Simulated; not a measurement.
Starting structure for a constructed model of the (0001) surface of hcp Ti, a layer of Rh in place of the second plane (bottom of the slab: a bare face, its two planes held).

```yaml
crystal:
  lattice:
    - [2.93864, 0.00000, 0.00000]
    - [-1.46932, 2.54493, 0.00000]
    - [0.00000, 0.00000, 27.50000]
  atoms:
    - { symbol: Ti, position: [0.66667, 0.33333, 0.29249] }
    - { symbol: Ti, position: [0.33333, 0.66667, 0.37707] }
    - { symbol: Ti, position: [0.66667, 0.33333, 0.46164] }
    - { symbol: Ti, position: [0.33333, 0.66667, 0.54621] }
    - { symbol: Rh, position: [0.66667, 0.33333, 0.62686] }
    - { symbol: Ti, position: [0.33333, 0.66667, 0.70751] }
```

All values below come from PBE (plane waves to 420 eV, PAW).

Slab: 6 atoms, 11.4 Å thick at the start; k 15x15x1, smearing 0.1 eV, dipole-corrected; 2 atoms held, the rest relaxed; start symmetry kept, larger cells not searched; no spin, no spin-orbit, no U. Held atoms (counted from 1): 1, 2.

Question: Which atoms move most when this structure relaxes, how far, and what energy is gained?

Answer: the energy falls by 0.20 eV. In PBE it lies 0.18 eV a 1x1 cell over the lowest computed structure of the same composition (a layer of Rh in place of the third plane). Moves over a fifth of the largest (Å, atoms counted from 1):

```
atom    Δx    Δy     Δz
----  ----  ----  -----
Ti6   0.00  0.00  -0.38
Rh5   0.00  0.00  -0.10
```

Path of the relaxation:

| step | E − E_final (eV) | largest force component (eV/Å) |
|---|---|---|
| 1 | 0.204 | 0.972 |
| 2 | 0.024 | 0.310 |
| 3 | 0.002 | 0.123 |
| 4 | 0.000 | 0.065 |
| 5 | 0.000 | 0.023 |
| 6 | 0.000 | 0.001 |
